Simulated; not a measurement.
Electronic density of states of amorphous carbon (C₈₀), density 2.32 g/cm³, on a 2×2×2 Γ-centred mesh with a Gaussian width of 0.1 eV; energies count from the Fermi level. Cell and mesh are small, so fine structure isn't converged. All values below come from PBE-D3(BJ), scalar-relativistic without spin-orbit coupling (plane waves to 420 eV, PAW). Sampling: a 2×2×2 Γ-centred mesh; Fermi-Dirac width 0.01 eV; collinear spin, started from moments on atoms (at the end a net moment of 0.5 μB, with unpaired spins of both signs, a broken-symmetry state; no other order was tried). In the spin-polarised cell the level spacing at the Fermi energy can part levels of unlike spin. The levels at the Fermi energy are partly filled. A closed spacing in one fast-quenched cell at PBE doesn't show the material to be a metal.

A CHGNet melt-quench gave the starting glass, which DFT then relaxed. The hot cell started wider than the set density and was brought back towards it in steps. It is the lowest in DFT energy of 2 quenches. It is a model cell: composition and starting density were chosen by hand, and all elements were melted together. The geometry includes D3(BJ) dispersion. Its density started from a set value of 2.49 and ended at 2.32 g/cm³. The simulated quench (nominally 820 K/ps over its main leg) is rapid and tends to freeze in more defects than a deposited or slowly cooled glass has. One small periodic cell is one sample of the glass; other quenches scatter about these values. The volume was free in the relaxation, at fixed shape. Stress components on the final sampling reach 9.7 GPa. On a 2×2×2 Γ-centred mesh force components of up to 0.23 eV/Å stay, since the relaxation ran on one k-point at (1/4, 1/4, 1/4).

(E - EF (eV), states/(eV atom)): (-12.00, 0.16); (-11.90, 0.14); (-11.80, 0.18); (-11.70, 0.17); (-11.60, 0.15); (-11.50, 0.16); (-11.40, 0.16); (-11.30, 0.20); (-11.20, 0.18); (-11.10, 0.15); (-11.00, 0.19); (-10.90, 0.18); (-10.80, 0.17); (-10.70, 0.18); (-10.60, 0.17); (-10.50, 0.18); (-10.40, 0.21); (-10.30, 0.16); (-10.20, 0.15); (-10.10, 0.19); (-10.00, 0.20); (-9.90, 0.24); (-9.80, 0.23); (-9.70, 0.16); (-9.60, 0.16); (-9.50, 0.21); (-9.40, 0.24); (-9.30, 0.24); (-9.20, 0.24); (-9.10, 0.20); (-9.00, 0.23); (-8.90, 0.28); (-8.80, 0.24); (-8.70, 0.23); (-8.60, 0.24); (-8.50, 0.27); (-8.40, 0.31); (-8.30, 0.27); (-8.20, 0.24); (-8.10, 0.24); (-8.00, 0.25); (-7.90, 0.28); (-7.80, 0.33); (-7.70, 0.33); (-7.60, 0.31); (-7.50, 0.29); (-7.40, 0.32); (-7.30, 0.37); (-7.20, 0.35); (-7.10, 0.30); (-7.00, 0.31); (-6.90, 0.31); (-6.80, 0.30); (-6.70, 0.35); (-6.60, 0.35); (-6.50, 0.34); (-6.40, 0.31); (-6.30, 0.30); (-6.20, 0.32); (-6.10, 0.34); (-6.00, 0.38); (-5.90, 0.36); (-5.80, 0.31); (-5.70, 0.28); (-5.60, 0.24); (-5.50, 0.26); (-5.40, 0.30); (-5.30, 0.29); (-5.20, 0.30); (-5.10, 0.29); (-5.00, 0.31); (-4.90, 0.35); (-4.80, 0.32); (-4.70, 0.26); (-4.60, 0.28); (-4.50, 0.29); (-4.40, 0.28); (-4.30, 0.24); (-4.20, 0.23); (-4.10, 0.23); (-4.00, 0.19); (-3.90, 0.22); (-3.80, 0.27); (-3.70, 0.23); (-3.60, 0.21); (-3.50, 0.20); (-3.40, 0.20); (-3.30, 0.21); (-3.20, 0.22); (-3.10, 0.24); (-3.00, 0.23); (-2.90, 0.23); (-2.80, 0.25); (-2.70, 0.26); (-2.60, 0.23); (-2.50, 0.22); (-2.40, 0.25); (-2.30, 0.24); (-2.20, 0.21); (-2.10, 0.19); (-2.00, 0.23); (-1.90, 0.22); (-1.80, 0.18); (-1.70, 0.16); (-1.60, 0.16); (-1.50, 0.21); (-1.40, 0.23); (-1.30, 0.18); (-1.20, 0.12); (-1.10, 0.13); (-1.00, 0.18); (-0.90, 0.19); (-0.80, 0.15); (-0.70, 0.14); (-0.60, 0.18); (-0.50, 0.20); (-0.40, 0.17); (-0.30, 0.16); (-0.20, 0.19); (-0.10, 0.13); (0.00, 0.10); (0.10, 0.14); (0.20, 0.17); (0.30, 0.16); (0.40, 0.16); (0.50, 0.14); (0.60, 0.11); (0.70, 0.08); (0.80, 0.13); (0.90, 0.17); (1.00, 0.17); (1.10, 0.17); (1.20, 0.17); (1.30, 0.14); (1.40, 0.13); (1.50, 0.17); (1.60, 0.15); (1.70, 0.10); (1.80, 0.12); (1.90, 0.14); (2.00, 0.10); (2.10, 0.14); (2.20, 0.20); (2.30, 0.20); (2.40, 0.17); (2.50, 0.14); (2.60, 0.16); (2.70, 0.21); (2.80, 0.21); (2.90, 0.22); (3.00, 0.20); (3.10, 0.16); (3.20, 0.14); (3.30, 0.17); (3.40, 0.17); (3.50, 0.18); (3.60, 0.20); (3.70, 0.21); (3.80, 0.18); (3.90, 0.15); (4.00, 0.15); (4.10, 0.12); (4.20, 0.11); (4.30, 0.11)
